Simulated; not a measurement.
A junction of CsPbBr3 and CsSnBr3 (cubic perovskite type) with the (001) plane, the lattice of CsSnBr3, an extra in-plane strain of +3 %, plain interfaces has a valence offset of +0.94 eV and a conduction offset of -0.24 eV (CsSnBr3 less CsPbBr3; cell of 4/4 layers).

Plane-wave PAW runs of the program at 420 eV without spin–orbit coupling: superlattices relaxed at PBE give the line-up of the potential, and HSE06 the edges of the strained bulks, on coarser meshes and at the points of PBE's edges. Conduction edges are the lowest valleys, and lattices are PBE's, which mostly lie over measured ones. Materials are held in the type named, stable or not, and perovskites are cubic and untilted by symmetry. Spin–orbit coupling would lower the conduction edge of CsPbBr3 (Pb 6p) far more than that of CsSnBr3 (Sn 5p), so the conduction offset can change sign with it.

The pair is picked from cases where an offset moves by 0.05 eV or more; larger jumps than 0.2 eV per 1 % of strain, or 0.6 eV, are left out as doubtful line-ups.

Q: How do they change on going to an extra in-plane strain of 0 %, all else kept?

A: The valence offset stays within 0.05 eV, at +0.92 eV, and the conduction offset moves by +0.12 eV to -0.12 eV.
